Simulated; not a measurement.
## Cost and accuracy: interaction energy of the frozen layers of InTe on InTe (facing atoms over hollows or bridges; InTe a predicted or substrate-bound sheet, here free), by plane-wave cutoff

Single points on one relaxed geometry. Cost is the processor time of all runs that the value needs, as a ratio to the cheapest row; the runs were made on one class of machine, shared with other work, so the ratios are rough and given to one figure. The usual setting is 420 eV.

Level: PBE+D3(BJ), plane waves and PAW. No spin–orbit coupling.

```tsv
setting	relative cost	interaction energy of the frozen layers (meV/Å²)
260 eV	1	-19.30
320 eV	1	-18.61
370 eV	2	-18.57
420 eV	2	-18.57
520 eV	3	-18.57
650 eV	4	-18.57
```

The reference row is 650 eV. Every row stays within 0.10 meV/Å² of the reference from 320 eV on (miss -0.04 meV/Å²), at a relative cost of 1 against 4.
